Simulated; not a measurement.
A 85-atom cell of Si interstitial in beta Si3N4, charge 0, off equilibrium (a step of a relaxation). These are PBE, PAW (plane waves to 420 eV) values and carry that method's errors. 2×2×2 shifted k-points, no spin polarisation. The relaxation began from the geometry relaxed at the charge before, with small random moves. Other starts of this defect can end lower.

```
85
Lattice="7.664 0.000 0.000 0.000 13.274 0.000 0.000 0.000 8.780" Properties=species:S:1:pos:R:3 pbc="T T T"
Si     0.216     2.747     0.760
Si     1.399     5.492     0.736
Si     1.600     8.173     2.195
Si     2.235    11.700     0.739
Si     2.443     1.172     2.197
Si     3.617     3.947     2.190
Si     4.046     9.303     0.731
Si     5.174    12.123     0.765
Si     5.432     1.528     2.207
Si     6.053     5.113     0.734
Si     6.268     7.790     2.195
Si     7.434    10.550     2.194
N      0.002     4.454     0.735
N     -0.006     8.850     2.191
N      1.043     2.232     2.201
N      1.393    11.235     2.202
N      1.418     6.440     2.196
N      2.491     0.201     0.693
N      2.447     8.614     0.729
N      2.809     4.455     0.732
N      3.834     2.207     2.184
N      3.827    11.032     0.749
N      4.855     8.824     2.199
N      5.218     4.641     2.189
N      5.217    13.053     2.196
N      6.230     6.843     0.733
N      6.278     2.030     0.704
N      6.598    11.036     0.713
Si     0.226     2.695     3.657
Si     1.392     5.477     3.660
Si     1.603     8.168     5.119
Si     2.223    11.733     3.667
Si     2.444     1.160     5.112
Si     3.622     3.942     5.116
Si     4.044     9.330     3.662
Si     5.215    12.110     3.666
Si     5.442     1.538     5.108
Si     6.064     5.100     3.654
Si     6.272     7.793     5.120
Si     7.436    10.574     5.108
N      0.003     4.424     3.661
N     -0.004     8.848     5.110
N      1.033     2.184     5.125
N      1.366    11.296     5.129
N      1.419     6.432     5.116
N      2.405     0.201     3.644
N      2.449     8.620     3.657
N      2.807     4.449     3.652
N      3.832     2.209     5.104
N      3.828    11.058     3.679
N      4.854     8.823     5.119
N      5.216     4.644     5.119
N      5.265    13.071     5.130
N      6.241     6.837     3.653
N      6.289     1.978     3.644
N      6.631    11.086     3.650
Si     0.203     2.709     6.595
Si     1.389     5.477     6.576
Si     1.605     8.162     8.045
Si     2.205    11.731     6.594
Si     2.493     1.169     8.009
Si     3.612     3.973     8.038
Si     4.046     9.327     6.580
Si     5.197    12.110     6.575
Si     5.398     1.576     8.006
Si     6.057     5.099     6.576
Si     6.262     7.782     8.043
Si     7.437    10.545     8.014
N      0.008     4.423     6.580
N     -0.002     8.817     8.035
N      1.066     2.246     8.047
N      1.381    11.218     8.077
N      1.431     6.431     8.042
N      2.461     0.213     6.566
N      2.445     8.629     6.580
N      2.808     4.457     6.572
N      3.833     2.240     8.027
N      3.828    11.064     6.592
N      4.856     8.814     8.045
N      5.220     4.659     8.044
N      5.186    13.093     8.059
N      6.242     6.833     6.575
N      6.287     2.027     6.578
N      6.609    11.031     6.585
Si    -0.020     0.020     0.021
```

Question: Which atoms (counted from 1) feel the largest forces, and how much energy is released by the end of this relaxation?

Answer: 
```tsv
atom	Fx	Fy	Fz	size (eV/Å)
Si65	1.18	-0.28	0.42	1.28
N25	-0.19	0.73	0.84	1.13
N83	-0.97	-0.15	-0.54	1.12
Si8	0.41	-0.51	-0.90	1.11
Si1	0.56	-0.49	-0.64	0.98
Si12	0.20	0.90	-0.28	0.97
```
Relaxation lowers the energy by 0.39 eV.
